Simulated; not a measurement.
N_Si in silicon (start: the Si site; 64-site cell, 2×2×2 shifted sampling), impurity bounded by its compound with the host (Δμ(Si) = 0.00 eV, Δμ(N) = -1.86 eV, bounded by beta Si3N4; only phases computed here count, gases as isolated molecules at 0 K). Computed with PBE, PAW (plane waves to 420 eV). In charge state 0 (moment 1.0 μB) the formation energy is 3.58 eV, with nitrogen staying on the lattice site. The real neutral defect is known to sit off-centre, a geometry not tried here. The crystal has 4.89 × 10^22 Si sites per cm³.

Estimate the equilibrium concentration of the on-centre defect at 1100 K in the dilute limit, leaving out vibrational entropy and degeneracy.

kT = 0.0948 eV; c = N exp(−E_f / kT) = 4.89 × 10^22 × exp(−37.8) ≈ 2 × 10^6 cm^-3. An error of 0.2 eV in E_f moves this by a factor of 8. A lower-energy off-centre geometry would raise the concentration.
